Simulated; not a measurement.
# CdTe, point defects

The parent structure is an 8-atom supercell of CdTe in the zinc blende structure (space group F-43m, No. 216) at its relaxed geometry.

```
CdTe
1.0
   -6.55762     0.00000     0.00000
    0.00000     0.00000     6.55762
    0.00000     6.55762     0.00000
Te Cd
4 4
Cartesian
 -1.63940   4.91821   4.91821
 -4.91821   1.63940   4.91821
 -4.91821   4.91821   1.63940
 -1.63940   1.63940   1.63940
  0.00000   0.00000   0.00000
 -3.27881   3.27881   0.00000
 -3.27881   0.00000   3.27881
  0.00000   3.27881   3.27881
```

One neutral defect a cell, atoms relaxed at fixed cell.

Method: r2SCAN, PAW, 500 eV (no spin-orbit coupling).

```csv
case,largest displacement of a host atom from its site in the perfect cell,pressure
perfect supercell,–,0.0 GPa
Te interstitial (started 2.68 Å from the nearest host atom),1.58 Å,5.0 GPa
Te on a Cd site (antisite),0.39 Å,___
S on a Te site,___,-2.9 GPa
Si on a Te site,0.16 Å,-2.0 GPa
Cd interstitial (started 2.84 Å from the nearest host atom),___,4.8 GPa
```

Q: Some entries are withheld; estimate them.

A: 
- Te on a Cd site (antisite), pressure: 1.1 GPa
- S on a Te site, largest displacement of a host atom from its site in the perfect cell: 0.17 Å
- Cd interstitial (started 2.84 Å from the nearest host atom), largest displacement of a host atom from its site in the perfect cell: 0.12 Å

CdTe itself is non-magnetic; other spin states of the defects were not ruled out. The cell is small, so the values are those of an ordered compound at a high defect concentration; dilute-limit values will differ. The mesh was chosen for an insulator and is coarse for the gapless case. Starting moments died away, wholly or in part, for Te interstitial (started 2.68 Å from the nearest host atom), Te on a Cd site (antisite), S on a Te site and Cd interstitial (started 2.84 Å from the nearest host atom). For S, which has as many valence electrons as Te, a closed shell without a moment is expected; for the others another magnetic solution may exist.
